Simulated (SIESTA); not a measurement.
Worked example: self-consistent single point of a (110) slab of W (cut from a parent of space group no. 229; 3 atoms in the cell) in SIESTA.

Method of the run: GGA PBE, numerical atomic orbitals DZP, PseudoDojo PBE standard norm-conserving potentials (rewritten from UPF to PSML) in SIESTA.

```
W
1.0
    2.72296     0.00000     0.00000
   -3.63061     2.56723     0.00000
    0.00000     0.00000    18.44660
W
3
Cartesian
  0.00000   0.00000   7.00001
  0.90765   1.28361   9.22330
  0.00000   0.00000  11.44660
```

Reference input (self-consistent single point, DFT, GGA PBE, numerical atomic orbitals DZP, PseudoDojo PBE standard norm-conserving potentials (rewritten from UPF to PSML)): XC.functional = GGA; XC.authors = PBE; potentials = PseudoDojo PBE standard; PAO.BasisSize = DZP; PAO.EnergyShift = 0.01 Ry; MeshCutoff = 350 Ry; kgrid.MonkhorstPack = 9 9 1; OccupationFunction = FD; ElectronicTemperature = 1160.45 K; MaxSCFIterations = 150; SCF.Mixer.Method = Broyden; SCF.Mixer.Weight = 0.2. This run's input differs from it in these lines:

```diff
@@ -28,4 +28,4 @@
 %block kgrid.MonkhorstPack
-    9   0   0  0.0
-    0   9   0  0.0
+   53   0   0  0.0
+    0  53   0  0.0
     0   0   1  0.0
```

Output (repeated stretches shortened):

```
        iscf     Eharris(eV)        E_KS(eV)     FreeEng(eV)     dDmax    Ef(eV) dHmax(eV)
   scf:    1    -6174.562816    -6183.733839    -6183.805625  1.187429 -2.228795 11.232429
   scf:    2    -6183.658665    -6184.727555    -6184.807940  0.116888 -3.070093  4.196272
   scf:    3    -6184.368768    -6185.427474    -6185.506037  0.257814 -3.095986  7.321576
   scf:    4    -6186.416340    -6186.138875    -6186.223523  0.088637 -3.566381  0.688965
   scf:    5    -6186.267729    -6186.219996    -6186.307837  0.086501 -3.652040  0.065196
   [... 5 lines left out ...]
   scf:   11    -6186.220494    -6186.220483    -6186.308352  0.000172 -3.624023  0.002082
   scf:   12    -6186.220499    -6186.220491    -6186.308352  0.000134 -3.624205  0.001503
   scf:   13    -6186.220502    -6186.220496    -6186.308353  0.000100 -3.624341  0.001121
   scf:   14    -6186.220505    -6186.220501    -6186.308353  0.000077 -3.624445  0.000922
SCF Convergence by DM+H criterion
max |DM_out - DM_in|         :     0.0000769052
max |H_out - H_in|      (eV) :     0.0009215876
SCF cycle converged after 14 iterations

Using DM_out to compute the final energy and forces

siesta: E_KS(eV) =            -6186.2205

siesta: E_KS - E_eggbox =     -6186.2205

siesta: Atomic forces (eV/Ang):
     1   -0.000000    0.000000    0.092799
     2   -0.000000    0.000000   -0.000007
     3   -0.000000    0.000000   -0.092792
   Tot   -0.000000    0.000000    0.000000
   Max    0.092799
   Res    0.043744    sqrt( Sum f_i^2 / 3N )
   Max    0.092799    constrained

Stress tensor Voigt[x,y,z,yz,xz,xy] (kbar):       22.80       29.54        5.11        0.00       -0.00        9.50
(Free)E + p*V (eV/cell)    -6187.8497
Target enthalpy (eV/cell)    -6186.3084

   [... lines left out ...]
siesta: FreeEng =     -6186.308353
   [... lines left out ...]

siesta: Cell volume =        128.950119 Ang**3

siesta: Pressure (static):
siesta:                Solid            Molecule  Units
siesta:          -0.00013019         -0.00011857  Ry/Bohr**3
siesta:          -0.01195312         -0.01088650  eV/Ang**3
siesta:         -19.15101474        -17.44209249  kBar

siesta: Electric dipole (a.u.)  =   -0.000000   -0.000000   -0.000008
siesta: Electric dipole (Debye) =   -0.000000   -0.000000   -0.000021
```

The run converged in 14 iterations. Against the reference run the free energy goes up by 2.6 meV/atom and the largest force goes from 0.106 to 0.093 eV/Å.

The starting cell has typed, rounded lattice constants, without a prior relaxation at this level. The slab is cut from that crystal, and its faces are unrelaxed. Its lattice was rescaled by up to half a per cent. Spin polarisation is off. Values carry the incompleteness of an atom-centred basis.

Cost on one core of a shared machine: roughly 3 min.
